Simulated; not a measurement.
Consider the formation energy of ZnIn2Ga2O7 (P-6m2) from the elements. Reaction: 2 Ga (Cmce) + Zn (hcp) + 2 In (I4/mmm) + 7/2 O2 (gas) → ZnIn2Ga2O7 (P-6m2). Negative: the products are lower in energy. The value is per atom of the solid.

ZnIn2Ga2O7 (P-6m2), 24 atoms in the cell; this is a structure built by hand that this text hasn't matched to a measured one, k-point mesh 11×11×2 on the run's own vectors.
```
CELL_PARAMETERS angstrom
      3.33906     0.00000     0.00000
     -1.66953     2.89171     0.00000
      0.00000     0.00000    29.46705
ATOMIC_POSITIONS crystal
  In 0.00000 0.00000 0.89679
  O  0.66667 0.33333 0.93291
  Ga 0.66667 0.33333 0.00000
  O  0.00000 0.00000 0.00000
  O  0.66667 0.33333 0.06709
  In 0.00000 0.00000 0.10321
  O  0.33333 0.66667 0.13936
  Ga 0.33333 0.66667 0.20650
  O  0.00000 0.00000 0.20624
  O  0.33333 0.66667 0.27350
  Zn 0.00000 0.00000 0.29333
  O  0.00000 0.00000 0.36013
  In 0.33333 0.66667 0.39681
  O  0.66667 0.33333 0.43288
  Ga 0.66667 0.33333 0.50000
  O  0.33333 0.66667 0.50000
  O  0.66667 0.33333 0.56712
  In 0.33333 0.66667 0.60319
  O  0.00000 0.00000 0.63987
  Zn 0.00000 0.00000 0.70667
  O  0.33333 0.66667 0.72650
  O  0.00000 0.00000 0.79376
  Ga 0.33333 0.66667 0.79350
  O  0.33333 0.66667 0.86064
```

Ga (Cmce), 4 atoms in the cell, k-point mesh 16×16×14 on the run's own vectors. Conventional cell: a = 4.5119 Å, b = 7.6295 Å, c = 4.5072 Å, α = 90.00°, β = 90.00°, γ = 90.00°.

Zn (hcp, P6₃/mmc), 2 atoms in the cell, k-point mesh 30×30×12 on the run's own vectors. Conventional cell: a = 2.618 Å, b = 2.618 Å, c = 4.803 Å, α = 90.00°, β = 90.00°, γ = 120.00°.

In (I4/mmm), 1 atom in the cell, k-point mesh 24×24×24 on the run's own vectors. Conventional cell: a = b = 3.374 Å, c = 4.582 Å, α = β = γ = 90.00°.

An isolated O2 molecule (triplet) in a box of 11 × 11 × 13 Å.

Plane-wave PAW calculations with the program, its default PAW set, cutoff 420 eV, 500 eV for r2SCAN. The structures are at rest with PBE+D3(BJ); other levels are single points on them. HSE06 runs on coarser k-point meshes, mended by the PBE difference between the two meshes. Some cells are metallic or hold partly filled levels, where a hybrid on a coarse mesh is less sure. Neutral cells; Fermi-Dirac smearing of at most 0.10 eV in the solids, energies taken to zero width. The lattices are those relaxed with PBE+D3(BJ), so at other levels the solids can be strained, which adds to the spread. Larger cells are relaxed from a start prepared with the learned potential CHGNet, on a coarser mesh till forces fall under 0.03 eV/Å, which some starts already meet. A dispersion term (D3(BJ), or D4 for r2SCAN) was computed beside these levels and is taken off wherever the name lacks it. Nuclei at rest; no vibrational terms. Cells are local rest points, mostly with their start's symmetry. The runs are scalar-relativistic, without spin-orbit coupling.

Question: Estimate the value that r2SCAN returns for this input.

Answer: -1.92 eV/atom, for 2 Ga (Cmce) + Zn (hcp) + 2 In (I4/mmm) + 7/2 O2 (gas) → ZnIn2Ga2O7 (P-6m2).

Question: What do the other levels give, and how wide is the spread?

Answer: 
```tsv
Level	value (eV/atom)	less r2SCAN
PBE+D3(BJ)	-1.71	0.21
r2SCAN+D4	-1.96	-0.04
HSE06	-1.76	0.16
```

The levels shown span 0.25 eV/atom, from r2SCAN+D4 (-1.96) to PBE+D3(BJ) (-1.71).
